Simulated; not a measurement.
Computed with PBE (plane waves, PAW).

Input of a path-integral MD segment:

Input:
```yaml
crystal:
  lattice:
    - [12.796068, 0.0, 0.0]
    - [0.0, 11.08172, 0.0]
    - [0.0, 0.0, 10.358174]
  atoms:
    - { symbol: Mg, position_ang: [-0.07792588, 1.41900528, 1.31616409] }
    - { symbol: Mg, position_ang: [1.67781196, 0.73641145, 3.9399307] }
    - { symbol: Mg, position_ang: [1.63015194, 4.39176033, 1.48600357] }
    - { symbol: Mg, position_ang: [0.07128235, 3.38579192, 4.19808235] }
    - { symbol: Mg, position_ang: [-0.13152967, 1.73457335, 6.71543291] }
    - { symbol: Mg, position_ang: [1.75643009, 0.58702628, 9.11706822] }
    - { symbol: Mg, position_ang: [1.66687084, 4.41481578, 6.83589268] }
    - { symbol: Mg, position_ang: [0.02041376, 3.2445479, 9.20033287] }
    - { symbol: Mg, position_ang: [0.09150297, 7.15214773, 1.39861804] }
    - { symbol: Mg, position_ang: [1.63937689, 6.29331038, 3.98422583] }
    - { symbol: Mg, position_ang: [1.76459312, 9.83581431, 1.24685755] }
    - { symbol: Mg, position_ang: [-0.0968011, 8.93951228, 4.13881393] }
    - { symbol: Mg, position_ang: [-0.15588062, 7.14559793, 6.61306325] }
    - { symbol: Mg, position_ang: [1.35791264, 6.26655884, 9.143206] }
    - { symbol: Mg, position_ang: [1.52417739, 10.03139626, 6.68997478] }
    - { symbol: Mg, position_ang: [0.15211314, 8.94518789, 9.19909804] }
    - { symbol: Mg, position_ang: [3.15625048, 1.58052072, 1.17968351] }
    - { symbol: Mg, position_ang: [4.92041715, 0.55060813, 3.77970744] }
    - { symbol: Mg, position_ang: [4.75071929, 4.38049091, 1.3680241] }
    - { symbol: Mg, position_ang: [3.30146605, 3.33796269, 3.96540043] }
    - { symbol: Mg, position_ang: [2.9685875, 1.61564506, 6.4402653] }
    - { symbol: Mg, position_ang: [4.93092578, 0.60681029, 9.1776679] }
    - { symbol: Mg, position_ang: [4.7348835, 4.32329524, 6.67492436] }
    - { symbol: Mg, position_ang: [3.10114854, 3.22805669, 9.29442901] }
    - { symbol: Mg, position_ang: [3.17517709, 7.16429899, 1.26530538] }
    - { symbol: Mg, position_ang: [4.86050767, 6.01632925, 4.02790607] }
    - { symbol: Mg, position_ang: [4.87411609, 9.99971112, 1.28096298] }
    - { symbol: Mg, position_ang: [3.11817129, 9.02659252, 3.91663302] }
    - { symbol: Mg, position_ang: [2.95168942, 7.33187831, 6.59951441] }
    - { symbol: Mg, position_ang: [4.63801205, 6.14588474, 9.05139869] }
    - { symbol: Mg, position_ang: [4.6862029, 9.96322161, 6.56322466] }
    - { symbol: Mg, position_ang: [3.3725097, 8.95591041, 9.27021103] }
    - { symbol: Mg, position_ang: [6.56847389, 1.59354705, 1.22657756] }
    - { symbol: Mg, position_ang: [8.07006644, 0.61967167, 3.99327893] }
    - { symbol: Mg, position_ang: [7.98836947, 4.39243245, 1.31786051] }
    - { symbol: Mg, position_ang: [6.29184459, 3.38741586, 4.01722494] }
    - { symbol: Mg, position_ang: [6.42947847, 1.73137247, 6.59212168] }
    - { symbol: Mg, position_ang: [8.01613519, 0.82979666, 8.94151852] }
    - { symbol: Mg, position_ang: [7.95587405, 4.4633498, 6.35838091] }
    - { symbol: Mg, position_ang: [6.35524981, 3.53709381, 9.0224872] }
    - { symbol: Mg, position_ang: [6.4608936, 6.92913857, 1.3032219] }
    - { symbol: Mg, position_ang: [8.03578366, 6.26248885, 4.14332731] }
    - { symbol: Mg, position_ang: [7.88489614, 9.67791571, 1.46800494] }
    - { symbol: Mg, position_ang: [6.30724237, 8.85398102, 3.98935712] }
    - { symbol: Mg, position_ang: [6.47695887, 7.3475745, 6.55678758] }
    - { symbol: Mg, position_ang: [8.08490115, 6.3865107, 9.06026896] }
    - { symbol: Mg, position_ang: [8.11773167, 9.95997449, 6.64965504] }
    - { symbol: Mg, position_ang: [6.46692616, 9.11452151, 9.20952147] }
    - { symbol: Mg, position_ang: [9.63774467, 1.4590217, 1.55235706] }
    - { symbol: Mg, position_ang: [11.32293197, 0.72638472, 4.1239643] }
    - { symbol: Mg, position_ang: [11.32841571, 4.34257667, 1.3884651] }
    - { symbol: Mg, position_ang: [9.5432157, 3.61446271, 3.78777143] }
    - { symbol: Mg, position_ang: [9.45608914, 1.69613892, 6.47461633] }
    - { symbol: Mg, position_ang: [10.95094182, 0.66439221, 9.34881886] }
    - { symbol: Mg, position_ang: [11.42061651, 4.48853983, 6.4812115] }
    - { symbol: Mg, position_ang: [9.53136386, 3.46015427, 8.98143919] }
    - { symbol: Mg, position_ang: [9.5595866, 7.10550711, 1.60921798] }
    - { symbol: Mg, position_ang: [11.36963651, 6.18175547, 4.05591827] }
    - { symbol: Mg, position_ang: [11.12150923, 9.8018138, 1.41421816] }
    - { symbol: Mg, position_ang: [9.60822396, 8.96590957, 3.88863993] }
    - { symbol: Mg, position_ang: [9.7155391, 7.24391395, 6.49108926] }
    - { symbol: Mg, position_ang: [11.24222973, 6.11856636, 9.03468547] }
    - { symbol: Mg, position_ang: [11.1881292, 9.92592131, 6.7287792] }
    - { symbol: Mg, position_ang: [9.67201437, 8.71508165, 9.19883196] }
kpoints:
  mp_grid: { grid: [1, 1, 1], shift: [0.25, 0.25, 0.25] }
basis:
  ecutwfc: 420
  ecutrho_ratio: 4
  xc_grid: 2
hamiltonian:
  xc: pbe
  pseudopotentials: { kind: paw }
scf:
  occupations: { method: fermi_dirac, width: 0.086 }
  n_extra_bands: 32
  lower_state_search: "off"
md:
  timestep: 2.0
  n_steps: 105
  ensemble: nvt_langevin
  temperature: 300.0
  friction: 0.0084
  initial_velocities: maxwell_boltzmann
  seed: 575488
  beads: auto
  quantum_up_to: 280.0
output:
  stress: true
```

Lines of its output, one a step:

```
4 beads hold the quantum spread of springs up to 280 cm⁻¹ to 0.60 % (root mean square; 1.3 % at the most)
md step     0: t =     0.00 fs  T =   295.3 K  F+E_penalty+E_count = -123120.57644093 eV  E_kin = 2.443014 eV  of the centre of 4 beads  E_kin of the nuclei = 2.481792 eV  beads 0.0000 Å about it  conserved = -123110.02091778 eV  P_inst = 0.8828 GPa  (7 SCF it…
md step     1: t =     2.00 fs  T =   287.0 K  F+E_penalty+E_count = -123120.54797168 eV  E_kin = 2.374421 eV  of the centre of 4 beads  E_kin of the nuclei = 2.486017 eV  beads 0.0071 Å about it  conserved = -123110.02086313 eV  P_inst = 0.8904 GPa  (24 SCF i…
md step     2: t =     4.00 fs  T =   289.9 K  F+E_penalty+E_count = -123120.51627738 eV  E_kin = 2.397849 eV  of the centre of 4 beads  E_kin of the nuclei = 2.497267 eV  beads 0.0133 Å about it  conserved = -123110.02086533 eV  P_inst = 0.8993 GPa  (24 SCF i…
md step     3: t =     6.00 fs  T =   293.4 K  F+E_penalty+E_count = -123120.48688432 eV  E_kin = 2.426849 eV  of the centre of 4 beads  E_kin of the nuclei = 2.512225 eV  beads 0.0185 Å about it  conserved = -123110.02089061 eV  P_inst = 0.9078 GPa  (24 SCF i…
md step     4: t =     8.00 fs  T =   288.6 K  F+E_penalty+E_count = -123120.45964147 eV  E_kin = 2.387669 eV  of the centre of 4 beads  E_kin of the nuclei = 2.528249 eV  beads 0.0229 Å about it  conserved = -123110.02077719 eV  P_inst = 0.9157 GPa  (24 SCF i…
md step     5: t =    10.00 fs  T =   278.2 K  F+E_penalty+E_count = -123120.43507264 eV  E_kin = 2.301230 eV  of the centre of 4 beads  E_kin of the nuclei = 2.543911 eV  beads 0.0265 Å about it  conserved = -123110.02059836 eV  P_inst = 0.9228 GPa  (24 SCF i…
md step     6: t =    12.00 fs  T =   279.9 K  F+E_penalty+E_count = -123120.42067525 eV  E_kin = 2.315378 eV  of the centre of 4 beads  E_kin of the nuclei = 2.557748 eV  beads 0.0293 Å about it  conserved = -123110.02075905 eV  P_inst = 0.9270 GPa  (24 SCF i…
md step     7: t =    14.00 fs  T =   275.4 K  F+E_penalty+E_count = -123120.41409920 eV  E_kin = 2.278477 eV  of the centre of 4 beads  E_kin of the nuclei = 2.570880 eV  beads 0.0318 Å about it  conserved = -123110.02068958 eV  P_inst = 0.9287 GPa  (24 SCF i…
md step     8: t =    16.00 fs  T =   274.2 K  F+E_penalty+E_count = -123120.41328327 eV  E_kin = 2.268604 eV  of the centre of 4 beads  E_kin of the nuclei = 2.582484 eV  beads 0.0337 Å about it  conserved = -123110.02070785 eV  P_inst = 0.9286 GPa  (24 SCF i…
md step     9: t =    18.00 fs  T =   293.4 K  F+E_penalty+E_count = -123120.41766717 eV  E_kin = 2.427546 eV  of the centre of 4 beads  E_kin of the nuclei = 2.591096 eV  beads 0.0350 Å about it  conserved = -123110.02084259 eV  P_inst = 0.9269 GPa  (24 SCF i…
md step    10: t =    20.00 fs  T =   282.5 K  F+E_penalty+E_count = -123120.42362271 eV  E_kin = 2.337053 eV  of the centre of 4 beads  E_kin of the nuclei = 2.596869 eV  beads 0.0358 Å about it  conserved = -123110.02094030 eV  P_inst = 0.9246 GPa  (24 SCF i…
md step    11: t =    22.00 fs  T =   293.1 K  F+E_penalty+E_count = -123120.42917964 eV  E_kin = 2.424483 eV  of the centre of 4 beads  E_kin of the nuclei = 2.602438 eV  beads 0.0366 Å about it  conserved = -123110.02101474 eV  P_inst = 0.9224 GPa  (24 SCF i…
md step    12: t =    24.00 fs  T =   302.6 K  F+E_penalty+E_count = -123120.43491123 eV  E_kin = 2.503472 eV  of the centre of 4 beads  E_kin of the nuclei = 2.607773 eV  beads 0.0373 Å about it  conserved = -123110.02105213 eV  P_inst = 0.9202 GPa  (24 SCF i…
md step    13: t =    26.00 fs  T =   319.8 K  F+E_penalty+E_count = -123120.44380016 eV  E_kin = 2.645262 eV  of the centre of 4 beads  E_kin of the nuclei = 2.612929 eV  beads 0.0378 Å about it  conserved = -123110.02138346 eV  P_inst = 0.9175 GPa  (24 SCF i…
md step    14: t =    28.00 fs  T =   308.4 K  F+E_penalty+E_count = -123120.45273841 eV  E_kin = 2.551054 eV  of the centre of 4 beads  E_kin of the nuclei = 2.620013 eV  beads 0.0385 Å about it  conserved = -123110.02131279 eV  P_inst = 0.9149 GPa  (24 SCF i…
md step    15: t =    30.00 fs  T =   325.7 K  F+E_penalty+E_count = -123120.46663519 eV  E_kin = 2.694164 eV  of the centre of 4 beads  E_kin of the nuclei = 2.625461 eV  beads 0.0390 Å about it  conserved = -123110.02135518 eV  P_inst = 0.9110 GPa  (24 SCF i…
md step    16: t =    32.00 fs  T =   311.6 K  F+E_penalty+E_count = -123120.48624346 eV  E_kin = 2.577961 eV  of the centre of 4 beads  E_kin of the nuclei = 2.626863 eV  beads 0.0391 Å about it  conserved = -123110.02123757 eV  P_inst = 0.9055 GPa  (24 SCF i…
md step    17: t =    34.00 fs  T =   318.2 K  F+E_penalty+E_count = -123120.50585374 eV  E_kin = 2.632608 eV  of the centre of 4 beads  E_kin of the nuclei = 2.627271 eV  beads 0.0392 Å about it  conserved = -123110.02136546 eV  P_inst = 0.9003 GPa  (24 SCF i…
md step    18: t =    36.00 fs  T =   313.0 K  F+E_penalty+E_count = -123120.52017693 eV  E_kin = 2.589524 eV  of the centre of 4 beads  E_kin of the nuclei = 2.629490 eV  beads 0.0395 Å about it  conserved = -123110.02122184 eV  P_inst = 0.8970 GPa  (24 SCF i…
md step    19: t =    38.00 fs  T =   311.9 K  F+E_penalty+E_count = -123120.52851252 eV  E_kin = 2.580405 eV  of the centre of 4 beads  E_kin of the nuclei = 2.631967 eV  beads 0.0400 Å about it  conserved = -123110.02113877 eV  P_inst = 0.8953 GPa  (24 SCF i…
md step    20: t =    40.00 fs  T =   315.2 K  F+E_penalty+E_count = -123120.53419405 eV  E_kin = 2.607384 eV  of the centre of 4 beads  E_kin of the nuclei = 2.633738 eV  beads 0.0404 Å about it  conserved = -123110.02117976 eV  P_inst = 0.8941 GPa  (24 SCF i…
md step    21: t =    42.00 fs  T =   319.1 K  F+E_penalty+E_count = -123120.53939957 eV  E_kin = 2.639585 eV  of the centre of 4 beads  E_kin of the nuclei = 2.634238 eV  beads 0.0407 Å about it  conserved = -123110.02136178 eV  P_inst = 0.8925 GPa  (24 SCF i…
md step    22: t =    44.00 fs  T =   319.6 K  F+E_penalty+E_count = -123120.54444438 eV  E_kin = 2.643681 eV  of the centre of 4 beads  E_kin of the nuclei = 2.634892 eV  beads 0.0411 Å about it  conserved = -123110.02145205 eV  P_inst = 0.8910 GPa  (24 SCF i…
md step    23: t =    46.00 fs  T =   318.1 K  F+E_penalty+E_count = -123120.54440092 eV  E_kin = 2.631436 eV  of the centre of 4 beads  E_kin of the nuclei = 2.637359 eV  beads 0.0415 Å about it  conserved = -123110.02143070 eV  P_inst = 0.8913 GPa  (24 SCF i…
md step    24: t =    48.00 fs  T =   320.7 K  F+E_penalty+E_count = -123120.54117604 eV  E_kin = 2.652840 eV  of the centre of 4 beads  E_kin of the nuclei = 2.639584 eV  beads 0.0416 Å about it  conserved = -123110.02123516 eV  P_inst = 0.8926 GPa  (24 SCF i…
md step    25: t =    50.00 fs  T =   312.7 K  F+E_penalty+E_count = -123120.53648918 eV  E_kin = 2.586848 eV  of the centre of 4 beads  E_kin of the nuclei = 2.641662 eV  beads 0.0416 Å about it  conserved = -123110.02135500 eV  P_inst = 0.8945 GPa  (24 SCF i…
md step    26: t =    52.00 fs  T =   310.1 K  F+E_penalty+E_count = -123120.52745108 eV  E_kin = 2.565511 eV  of the centre of 4 beads  E_kin of the nuclei = 2.644031 eV  beads 0.0418 Å about it  conserved = -123110.02144392 eV  P_inst = 0.8977 GPa  (24 SCF i…
md step    27: t =    54.00 fs  T =   300.7 K  F+E_penalty+E_count = -123120.51464251 eV  E_kin = 2.487911 eV  of the centre of 4 beads  E_kin of the nuclei = 2.645196 eV  beads 0.0419 Å about it  conserved = -123110.02136298 eV  P_inst = 0.9020 GPa  (24 SCF i…
md step    28: t =    56.00 fs  T =   304.7 K  F+E_penalty+E_count = -123120.50139165 eV  E_kin = 2.520498 eV  of the centre of 4 beads  E_kin of the nuclei = 2.644710 eV  beads 0.0416 Å about it  conserved = -123110.02129097 eV  P_inst = 0.9064 GPa  (24 SCF i…
md step    29: t =    58.00 fs  T =   308.2 K  F+E_penalty+E_count = -123120.48946140 eV  E_kin = 2.549360 eV  of the centre of 4 beads  E_kin of the nuclei = 2.642405 eV  beads 0.0412 Å about it  conserved = -123110.02141986 eV  P_inst = 0.9100 GPa  (24 SCF i…
md step    30: t =    60.00 fs  T =   312.6 K  F+E_penalty+E_count = -123120.47472217 eV  E_kin = 2.586386 eV  of the centre of 4 beads  E_kin of the nuclei = 2.640184 eV  beads 0.0409 Å about it  conserved = -123110.02147458 eV  P_inst = 0.9144 GPa  (24 SCF i…
md step    31: t =    62.00 fs  T =   299.0 K  F+E_penalty+E_count = -123120.45691440 eV  E_kin = 2.473506 eV  of the centre of 4 beads  E_kin of the nuclei = 2.639496 eV  beads 0.0408 Å about it  conserved = -123110.02134430 eV  P_inst = 0.9197 GPa  (24 SCF i…
md step    32: t =    64.00 fs  T =   293.4 K  F+E_penalty+E_count = -123120.43397468 eV  E_kin = 2.427511 eV  of the centre of 4 beads  E_kin of the nuclei = 2.640676 eV  beads 0.0410 Å about it  conserved = -123110.02125547 eV  P_inst = 0.9264 GPa  (24 SCF i…
md step    33: t =    66.00 fs  T =   280.2 K  F+E_penalty+E_count = -123120.40722047 eV  E_kin = 2.318014 eV  of the centre of 4 beads  E_kin of the nuclei = 2.641938 eV  beads 0.0413 Å about it  conserved = -123110.02099625 eV  P_inst = 0.9339 GPa  (24 SCF i…
md step    34: t =
```
